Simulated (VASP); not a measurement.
## Bulk modulus of rock-salt oxides and chalcogenides of divalent metals: r2SCAN against PBE

VASP (plane waves, PAW); cells keep the symmetry of their structure type. Static lattice, from a third-order Birch-Murnaghan fit over five volumes at each level.

Here x stands for PBE B0 and y for r2SCAN B0.

| solid | PBE B0 (GPa) | r2SCAN B0 (GPa) | cut-off (eV) |
|---|---|---|---|
| BaTe | 28.3 | ? | 520 |
| SnTe | 40.3 | 43.9 | 520 |
| BaS | 41.3 | 44.1 | 520 |
| PbSe | 46.5 | 51.3 | 520 |
| PbS | 52.8 | 57.8 | 520 |
| MgSe | 61.1 | 67.1 | 520 |
| CaO | 105.0 | 116.3 | 520 |

The 6 complete rows are fitted with a straight line, y against x. With u = x - 58, the rows have u = -17.700, -16.700, -11.500, -5.200, 3.100, 47.000. Means: u -0.16667, y 63.42. About the means, the sum of products is 3333.5 and the sum of squares of u is 2969.9; the slope is their ratio. Least squares gives y = 63.60 + 1.1224·u. Residuals (row less fit): 0.17, -0.76, 0.61, 0.04, 0.02, -0.05; standard error 0.49 (degrees of freedom: 4). The slope is 1.12 with a standard error of 0.0090.

### Question
Estimate the missing y (x = 28.3); what did the run itself give?

### Answer
u = -29.700, so y = 63.60 + 1.1224 × (-29.700) = 30.26 GPa. The calculation gives 30.4 GPa, 0.14 GPa above the prediction (0.2 % of the range of y in the table). The row lies outside the fitted rows, so this is an extrapolation. From the scatter of the fitted rows alone, a prediction at this place has a standard error of 0.60 GPa, so the miss is 0.2 times that.

SnTe stands in this structure, which distorts at low temperature. The rows are a random draw from the solids of this series computed here; series whose standard error about the line passes 12 to 30 % of the range of y, or with no trend, aren't shown in this form.
